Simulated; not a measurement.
Start of a relaxation of Hf(Si,Ge)O4 alloy cell Hf4Ge3O16Si (zircon start), prepared with a machine-learned potential:

```yaml
crystal:
  lattice:
    - [0.00000, 0.00000, -6.18654]
    - [0.00000, 6.70821, 0.00000]
    - [6.70821, 0.00000, 0.00000]
  atoms:
    - { symbol: Hf, position: [0.00899, 0.00000, 0.00000] }
    - { symbol: Hf, position: [0.49101, 0.50000, 0.50000] }
    - { symbol: Hf, position: [0.75000, 0.50000, 0.00000] }
    - { symbol: Hf, position: [0.25000, 0.00000, 0.50000] }
    - { symbol: Ge, position: [0.75000, 0.00000, 0.50000] }
    - { symbol: Si, position: [0.25000, 0.50000, 0.00000] }
    - { symbol: Ge, position: [0.50652, 0.00000, 0.00000] }
    - { symbol: Ge, position: [0.99348, 0.50000, 0.50000] }
    - { symbol: O, position: [0.18834, 0.31114, 0.50000] }
    - { symbol: O, position: [0.70123, 0.81085, 0.00000] }
    - { symbol: O, position: [0.94482, 0.00000, 0.68932] }
    - { symbol: O, position: [0.42812, 0.50000, 0.18248] }
    - { symbol: O, position: [0.70123, 0.18915, 0.00000] }
    - { symbol: O, position: [0.18834, 0.68886, 0.50000] }
    - { symbol: O, position: [0.94482, 0.00000, 0.31068] }
    - { symbol: O, position: [0.42812, 0.50000, 0.81752] }
    - { symbol: O, position: [0.55519, 0.18932, 0.50000] }
    - { symbol: O, position: [0.07188, 0.68248, 0.00000] }
    - { symbol: O, position: [0.31166, 0.00000, 0.18886] }
    - { symbol: O, position: [0.79877, 0.50000, 0.68915] }
    - { symbol: O, position: [0.55519, 0.81068, 0.50000] }
    - { symbol: O, position: [0.07188, 0.31752, 0.00000] }
    - { symbol: O, position: [0.79877, 0.50000, 0.31085] }
    - { symbol: O, position: [0.31166, 0.00000, 0.81114] }
```

These are PBE (plane waves to 420 eV, PAW) values and carry that method's errors. Scalar-relativistic, without spin–orbit coupling. Its k-point mesh 4×4×4, Fermi–Dirac width 0.01 eV.

Held fixed: nothing of the cell; free forces relaxed under 0.03 eV/Å.

Problem. What does it relax into, and how much energy is released?

Solution. The energy falls by 0.047 eV, and the end has space group P-4m2, which the start had and the run cannot lower.

```yaml
crystal:
  lattice:
    - [0.00000, 0.00000, -6.24060]
    - [0.00000, 6.71656, 0.00000]
    - [6.71656, 0.00000, 0.00000]
  atoms:
    - { symbol: Hf, position: [0.00914, 0.00000, 0.00000] }
    - { symbol: Hf, position: [0.49086, 0.50000, 0.50000] }
    - { symbol: Hf, position: [0.75000, 0.50000, 0.00000] }
    - { symbol: Hf, position: [0.25000, 0.00000, 0.50000] }
    - { symbol: Ge, position: [0.75000, 0.00000, 0.50000] }
    - { symbol: Si, position: [0.25000, 0.50000, 0.00000] }
    - { symbol: Ge, position: [0.50571, 0.00000, 0.00000] }
    - { symbol: Ge, position: [0.99429, 0.50000, 0.50000] }
    - { symbol: O, position: [0.19035, 0.31189, 0.50000] }
    - { symbol: O, position: [0.70186, 0.81166, 0.00000] }
    - { symbol: O, position: [0.94621, 0.00000, 0.68835] }
    - { symbol: O, position: [0.42736, 0.50000, 0.18220] }
    - { symbol: O, position: [0.70186, 0.18834, 0.00000] }
    - { symbol: O, position: [0.19035, 0.68811, 0.50000] }
    - { symbol: O, position: [0.94621, 0.00000, 0.31165] }
    - { symbol: O, position: [0.42736, 0.50000, 0.81780] }
    - { symbol: O, position: [0.55379, 0.18835, 0.50000] }
    - { symbol: O, position: [0.07264, 0.68220, 0.00000] }
    - { symbol: O, position: [0.30965, 0.00000, 0.18811] }
    - { symbol: O, position: [0.79814, 0.50000, 0.68834] }
    - { symbol: O, position: [0.55379, 0.81165, 0.50000] }
    - { symbol: O, position: [0.07264, 0.31780, 0.00000] }
    - { symbol: O, position: [0.79814, 0.50000, 0.31166] }
    - { symbol: O, position: [0.30965, 0.00000, 0.81189] }
```
